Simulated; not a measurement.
Faces of hcp Lu in 1x1 cells, as slabs relaxed from ideal cuts; for each face the lowest of the symmetric, stoichiometric cuts and spin starts that were computed. The slabs keep the symmetry of their cuts; real faces may buckle, or reconstruct in larger cells. No spin-orbit coupling, no Hubbard U.

Method: PBE (plane waves to 420 eV, PAW).

| face | cell area (Å²) | outermost plane spacing of the ideal cut (Å) | γ unrelaxed (J/m²) | γ relaxed (J/m²) | work function, top face (eV) |
|---|---|---|---|---|---|
| (0001) | 10.65 | 2.73 | 1.16 | 1.15 | (withheld) |
| (10-10) | 19.16 | 1.01 | 1.11 | 1.08 | 3.42 |
| (10-11) | 21.92 | 0.44 | 1.14 | 1.11 | 3.29 |
| (10-12) | 28.65 | 0.68 | 1.18 | 1.14 | (withheld) |
| (11-20) | 33.19 | 1.75 | 1.17 | 1.13 | 3.07 |
| (11-21) | 34.85 | 0.83 | 1.29 | 1.25 | 3.02 |
| (11-22) | 39.43 | 1.48 | 1.24 | 1.21 | 3.11 |
| (11-23) | 46.07 | 0.63 | 1.25 | 1.21 | 2.98 |
| (20-21) | 39.77 | 0.24 | 1.15 | 1.11 | (withheld) |
| (21-30) | 50.69 | 0.38 | 1.18 | 1.13 | 3.15 |
| (21-31) | 51.80 | 0.19 | 1.24 | 1.19 | 3.03 |
| (21-32) | 54.99 | 0.71 | 1.26 | 1.22 | 3.07 |
| (21-33) | 59.92 | 0.16 | 1.23 | 1.20 | 3.15 |

Complete the blanks.


- (0001), work function, top face (eV): 3.48
- (10-12), work function, top face (eV): 2.94
- (20-21), work function, top face (eV): 3.32
